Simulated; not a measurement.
LiCl under a change: biaxial strain −0.50 %, plane normal [001], relaxed out of plane

Consider LiCl in the rock salt structure (space group Fm-3m, No. 225; a = 5.150 Å). Axes: x, y, z lie along the cube axes.

Perturbation: compressive biaxial strain of 0.50 % in the plane normal to [001], as in epitaxy on a mismatched substrate; the out-of-plane cell vector and the atoms relax.

Computed with an electronic-structure code, PBE, PAW, cutoff 420 eV, no spin-orbit coupling. k-mesh 11×11×11 (Γ-centred); smearing 0.05 eV (Fermi–Dirac).

| quantity | base | changed | shift |
|---|---|---|---|
| space group | Fm-3m (No. 225) | I4/mmm (No. 139) | – |
| shortest interatomic distance | 2.575 Å | 2.562 Å | -0.013 Å |
| energy relative to the base (free energy F) | 0 meV/atom | +0.1 meV/atom | +0.1 meV/atom |
| pressure (mean of the normal stresses, compression positive) | 0.00 GPa | 0.19 GPa | +0.19 GPa |
| band gap | 6.26 eV | 6.27 eV | +0.019 eV |
| gap character | direct at Γ | direct at Γ | – |
| electron mass | 0.47 mₑ (at Γ) | 0.47 mₑ (at Γ) | – |
| hole mass | – | 0.67 mₑ out of plane, 1.9 mₑ in plane (at Γ) | – |
| valence-band top at Γ (three highest levels, from the VBM) | – | 0.00, -0.02, -0.02 eV | – |
| valley order (the lowest conduction-band minima on the path, energy above the VBM, named in the base's zone) | Γ 6.26 eV; L along ⟨111⟩ 6.73 eV | Γ 6.27 eV; L along [1-1-1] 6.72 eV | – |
| out-of-plane strain | – | +0.43 % | – |
| mean in-plane stress (compression positive) | – | +0.3 GPa | – |

Cost of the whole job for the changed cell (relaxation, final SCF and bands): about 16 core-seconds (a rough figure).

Effective masses come from finite differences of ±0.01 Å⁻¹. No phonon test of stability was made. k-point labels follow each cell's own Brillouin zone.
